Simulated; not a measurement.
Starting structure for a constructed model of the (111)B surface of 3C silicon carbide, C-terminated, (√3x√3)R30° Al adatom at T4 (bottom of the slab: 3 H on 3 bottom sites).

```xyz
28
Lattice="4.6457 2.6822 0.0000 -4.6457 2.6822 0.0000 0.0000 0.0000 27.5000" Properties=species:S:1:pos:R:3 pbc="T T T"
Si    -1.5486     0.8941     9.4868
Si     1.5486     0.8941     9.4868
Si     0.0000     3.5763     9.4868
C     -3.0971     1.7881    10.1190
C      0.0000     1.7881    10.1190
C      3.0971     1.7881    10.1190
Si    -3.0971     1.7881    12.0156
Si     0.0000     1.7881    12.0156
Si     3.0971     1.7881    12.0156
C      0.0000     0.0000    12.6478
C     -1.5486     2.6822    12.6478
C      1.5486     2.6822    12.6478
Si     0.0000     0.0000    14.5444
Si    -1.5486     2.6822    14.5444
Si     1.5486     2.6822    14.5444
C     -1.5486     0.8941    15.1766
C      1.5486     0.8941    15.1766
C      0.0000     3.5763    15.1766
Si    -1.5486     0.8941    17.0732
Si     1.5486     0.8941    17.0732
Si     0.0000     3.5763    17.0732
C     -3.0971     1.7881    17.7054
C      0.0000     1.7881    17.7054
C      3.0971     1.7881    17.7054
H     -1.5486     0.8941     8.0068
H      1.5486     0.8941     8.0068
H      0.0000     3.5763     8.0068
Al    -1.5486     0.8941    19.4932
```

These are PBE (plane waves to 420 eV, PAW) values and carry that method's errors.

Set-up: 28 atoms, 11.5 Å thick at the start with caps and adatoms (thin: gaps and levels are the slab's own); mesh 6x6x1; 0.025 eV smearing; dipole correction on; 6 atoms held, the rest relaxed; start symmetry kept, larger cells not searched; no spin, no spin-orbit, no U. Held atoms (counted from 1): 1, 2, 3, 4, 5, 6.

Problem. Which atoms move most when this structure relaxes, how far, and what energy is gained?

Solution. the energy falls by 1.44 eV. It is one candidate, not shown to be the stable structure of the face. Moves over a fifth of the largest (Å, atoms counted from 1):

| atom | Δx | Δy | Δz |
|---|---|---|---|
| Al28 | 0.00 | 0.00 | -0.48 |
| Si19 | 0.00 | 0.00 | -0.26 |
| Si20 | 0.00 | 0.00 | 0.18 |
| Si21 | 0.00 | 0.00 | 0.18 |
| C16 | 0.00 | 0.00 | -0.17 |
| C22 | 0.09 | -0.05 | 0.03 |
| C23 | -0.09 | -0.05 | 0.03 |
| C24 | 0.00 | 0.11 | 0.03 |

Path of the relaxation:

```csv
step,E − E_final (eV)
1,1.435
2,0.564
3,0.085
4,0.015
5,0.000
6,0.000
```
